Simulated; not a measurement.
**Worked sum: formation energy of Pb2O (Pn-3m) from the elements**

We look at the formation energy of Pb2O (Pn-3m) from the elements. Reaction: 2 Pb (fcc) + 1/2 O2 (gas) → Pb2O (Pn-3m). The sign is products less reactants. The value is per atom of the solid.

Pb2O (Pn-3m), 6 atoms in the cell; this is a structure built by hand that this text hasn't matched to a measured one; metallic (partly filled levels) with PBE. Conventional cell: a = b = c = 5.5236 Å, α = β = γ = 90.00°.

Setting: static, neutral cells (PAW) whose structures rest at the PBE+D3(BJ) level. The program runs with its default PAW set. Other levels take these structures. The lattices are those relaxed with PBE+D3(BJ), so at other levels the solids can be strained, which adds to the spread. A dispersion term (D3(BJ), or D4 for r2SCAN) was computed beside these levels and is taken off wherever the name lacks it. The runs are scalar-relativistic, without spin-orbit coupling.

Total energies of the cells in eV, at zero smearing width. They compare only within one column; the weights balance every element.

```json
[
 {"cell": "Pb2O (Pn-3m)", "atoms": "6", "weight": "+1", "PBE": "-48757.90142", "PBEsol": "-48138.41901"},
 {"cell": "Pb (fcc)", "atoms": "1", "weight": "−4", "PBE": "-11906.40558", "PBEsol": "-11754.94391"},
 {"cell": "O2 (gas)", "atoms": "2", "weight": "−1", "PBE": "-1129.93688", "PBEsol": "-1116.56354"}
]
```

PBE: (-48757.90142) − 4 × (-11906.40558) − (-1129.93688) = -2.342 eV; dividing by 6 atoms gives -0.39 eV/atom.

PBEsol: (-48138.41901) − 4 × (-11754.94391) − (-1116.56354) = -2.080 eV; dividing by 6 atoms gives -0.35 eV/atom.

What follows from the PBE value: A formula unit of Pb2O has 3 atoms, so it forms with -0.3904 × 3 = -1.171 eV, or -113.0 kJ/mol at 96.485 kJ/mol per eV.
